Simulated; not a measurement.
PtSe2 under a change: uniaxial strain ε_zz = +2.00 %

Base system: PtSe$_{2}$ in the CdI2 type structure (space group P-3m1, No. 164; a = 3.739 Å, c = 4.635 Å; layered; relaxed with 0.1 eV smearing). Axes: x lies along a and z along c of the hexagonal cell.

Perturbation: uniaxial strain ε_zz = +2.00 %, all other strain components held at zero, atoms relaxed at fixed cell.

All numbers come from DFT with PBEsol-D3(BJ), PAW potentials and a 420 eV plane-wave cutoff, no SOC. Settings: 18×18×13 k-points, 0.1 eV Fermi–Dirac smearing.

```json
[
 {"quantity": "space group", "base": "P-3m1 (No. 164)", "changed": "P-3m1 (No. 164)", "shift": "–"},
 {"quantity": "shortest interatomic distance", "base": "4.724 bohr", "changed": "4.732 bohr", "shift": "+0.008 bohr"},
 {"quantity": "energy relative to the base (free energy F)", "base": "0 meV/atom", "changed": "+2.0 meV/atom", "shift": "+2.0 meV/atom"},
 {"quantity": "pressure (mean of the normal stresses, compression positive)", "base": "0.0 GPa", "changed": "-1.2 GPa", "shift": "-1.2 GPa"},
 {"quantity": "band gap", "base": "zero", "changed": "zero", "shift": "–"},
 {"quantity": "largest internal atomic displacement", "base": "–", "changed": "0.017 Å", "shift": "–"},
 {"quantity": "stress (xx, yy, zz, yz, xz, xy; compression positive)", "base": "–", "changed": "(-1.0, -1.0, -1.6, 0.0, 0.0, 0.0) GPa", "shift": "–"}
]
```

Stability against distortions was not tested. The final runs are not spin-polarised.
